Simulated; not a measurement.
## ZnS, response to strain

The parent structure is ZnS in the wurtzite structure (space group P6_3mc, No. 186; a = 3.845 Å, c = 6.306 Å). Axes: x lies along a and z along c of the hexagonal cell.

Strains are applied to the cell and any free atomic positions relax.

Method: PBE, spin-orbit coupling left out.

Candidates:
(a) isotropic strain −2.62 %
(b) isotropic strain −1.24 %
(c) tensor shear ε_yz = −0.98 %
(d) isotropic strain −2.71 %

Notes on the quantities. energy relative to the base: free energy F.

Problem. Order them by energy relative to the base, lowest first.

Solution. (c) tensor shear ε_yz = −0.98 % (+0.7 meV/atom), (b) isotropic strain −1.24 % (+6.3 meV/atom), (a) isotropic strain −2.62 % (+29 meV/atom), (d) isotropic strain −2.71 % (+32 meV/atom)

Stability against distortions to lower symmetry was not tested.
